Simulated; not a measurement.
A computed series for Lu: response to strain

The reference is Lu in the hcp (Mg type) structure (space group P6_3/mmc, No. 194; a = 3.443 Å, c = 5.367 Å; relaxed with 0.1 eV smearing). Axes: x lies along a and z along c of the hexagonal cell.

Strains are applied to the cell and any free atomic positions relax.

Level of theory: PBEsol (PAW; 420 eV plane waves; no spin-orbit coupling).

Notes on the quantities. energy relative to the base: free energy F; pressure: mean of the normal stresses, compression positive.

```tsv
variant	energy relative to the base	volume per atom	pressure
base	0 meV/atom	27.55 Å³	0.0 GPa
uniaxial strain ε_xx = −3.00 %	+8.0 meV/atom	26.72 Å³	[?]
uniaxial strain ε_xx = −2.50 %	+5.5 meV/atom	26.86 Å³	1.3 GPa
uniaxial strain ε_xx = −1.50 %	+1.9 meV/atom	27.14 Å³	0.8 GPa
uniaxial strain ε_xx = −1.00 %	+0.9 meV/atom	27.28 Å³	0.5 GPa
uniaxial strain ε_xx = −0.50 %	+0.2 meV/atom	27.41 Å³	[?]
uniaxial strain ε_xx = +0.50 %	+0.2 meV/atom	27.69 Å³	-0.2 GPa
uniaxial strain ε_xx = +2.00 %	+3.2 meV/atom	28.10 Å³	-0.9 GPa
uniaxial strain ε_xx = +2.50 %	+5.0 meV/atom	28.24 Å³	[?]
uniaxial strain ε_xx = +3.00 %	+7.1 meV/atom	28.38 Å³	[?]
```

Problem. Fill in the withheld entries from the trend.

Solution. 
- uniaxial strain ε_xx = −3.00 %, pressure: 1.6 GPa
- uniaxial strain ε_xx = −0.50 %, pressure: 0.3 GPa
- uniaxial strain ε_xx = +2.50 %, pressure: -1.2 GPa
- uniaxial strain ε_xx = +3.00 %, pressure: -1.4 GPa

Whether these cells are dynamically stable was not tested.
